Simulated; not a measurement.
A computed series for hypothetical CdI2 type PbO2: element substitutions

Start from PbO2 in the CdI2 type structure (space group P-3m1, No. 164; a = 3.3716 Å, c = 4.3606 Å; a hypothetical phase, not in the database extracts checked; layered, stacked along the Cartesian z axis).

Each row replaces one element on all its sites; cell and atoms are relaxed.

Level of theory: r2SCAN+rVV10, PAW, 500 eV (no spin-orbit coupling).

Notes on the quantities. band gap: an upper bound: an edge found on the path is not a true extremum; the base alone.

| case | band gap | density | c/a ratio |
|---|---|---|---|
| base | 0.52 eV | 9.25 g/cm³ | 1.293 |
| Pb → Bi | zero | ? | ? |
| Pb → Sn | 2.52 eV | 6.34 g/cm³ | ? |
| Pb → Si | 7.21 eV | 3.56 g/cm³ | 1.701 |

Problem. Some entries are withheld; estimate them.

Solution. 
- Pb → Bi, density: 8.87 g/cm³
- Pb → Bi, c/a ratio: 1.175
- Pb → Sn, c/a ratio: 1.408

Spin-orbit coupling, missing from the scalar runs, can matter with Pb. Whether these cells are dynamically stable was not tested. As relaxed here, BiO2, SnO2 and SiO2 are hypothetical phases, not in the database extracts checked. All final runs are without spin polarisation. An odd electron count without spin: BiO2. SiO2 changed its c/a ratio markedly on relaxing but kept the space group P-3m1 and six O neighbours around each Si.
